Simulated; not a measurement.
# Worked sum: formation energy of MoSi2 (P6₂22) from the elements

We look at the formation energy of MoSi2 (P6₂22) from the elements. Reaction: 2 Si (diamond) + Mo (bcc) → MoSi2 (P6₂22). A negative value means that the right-hand side lies lower. The value is per atom of the solid.

MoSi2 (P6₂22), 9 atoms in the cell; this is a cell whose start was taken from, or built on, an entry of a structure database, and that this text hasn't matched to a measured one; spin state with PBE: run without spin. Conventional cell: a = b = 4.6133 Å, c = 6.6094 Å, α = β = 90.00°, γ = 120.00°.

The program with PAW potentials; structures come from PBE relaxations, nuclei static, no net charge. The program runs with its PAW set soft_1. Other levels take these structures. The lattices are those relaxed with PBE, so at other levels the solids can be strained, which adds to the spread. A dispersion term (D3(BJ), or D4 for r2SCAN) was computed beside these levels and is taken off wherever the name lacks it.

Total energies of the cells in eV, at zero smearing width. They compare only within one column; the weights balance every element.

```tsv
cell	atoms	weight	PBE	PBEsol
MoSi2 (P6₂22)	9	+1	-18687.23481	-18426.60578
Si (diamond)	2	−3	-1271.62301	-1242.98323
Mo (bcc)	1	−3	-4956.05664	-4897.49075
```

PBE: (-18687.23481) − 3 × (-1271.62301) − 3 × (-4956.05664) = -4.196 eV; dividing by 9 atoms gives -0.47 eV/atom.

PBEsol: (-18426.60578) − 3 × (-1242.98323) − 3 × (-4897.49075) = -5.184 eV; dividing by 9 atoms gives -0.58 eV/atom.

What follows from the PBE value: A formula unit of MoSi2 has 3 atoms, so it forms with -0.4662 × 3 = -1.399 eV, or -135.0 kJ/mol at 96.485 kJ/mol per eV.
